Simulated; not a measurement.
Functionals compared on Cl on the 1x1 (101) (indexed on the two-atom tetragonal cell) surface of TiAl (cut with top plane Al + Ti), one in a 2x1 cell, started at the site 'top Al', in the program (plane waves, PAW). The structure was relaxed with PBE; the other rows are single points on it, each with its references at the same level. Cutoff 420 eV (500 eV for r2SCAN).

Slab: 17 atoms, 7.1 Å thick at the start under the adsorbate (thin: gaps and levels are the slab's own); k 5x6x1, smearing 0.1 eV, dipole-corrected; 8 atoms held, the rest relaxed; symmetry of the start imposed; no spin, no spin-orbit, no U, no dispersion correction. At the end it is bonded to Al + 2 Ti. In PBE it is, or lies within 0.03 eV of, the lowest of the starts that converged. These notes are the PBE run's. Adsorption energies are against ½ Cl2(g). A negative adsorption energy means that the adsorbate is more stable on the surface than in its reference.

```tsv
functional	adsorption energy (eV)	work function of the top face (eV)	change of the work function (eV)	rough cost of the single point
PBE	-3.01	4.41	0.11	–
RPBE	-2.79	4.31	0.11	very roughly 80 core-seconds
r2SCAN	(withheld)	(withheld)	(withheld)	roughly 2.7 core-minutes
```

Q: What belongs in the gaps?

A: 
- r2SCAN, adsorption energy (eV): -3.34
- r2SCAN, work function of the top face (eV): 4.44
- r2SCAN, change of the work function (eV): 0.07

The program is an electronic-structure code.
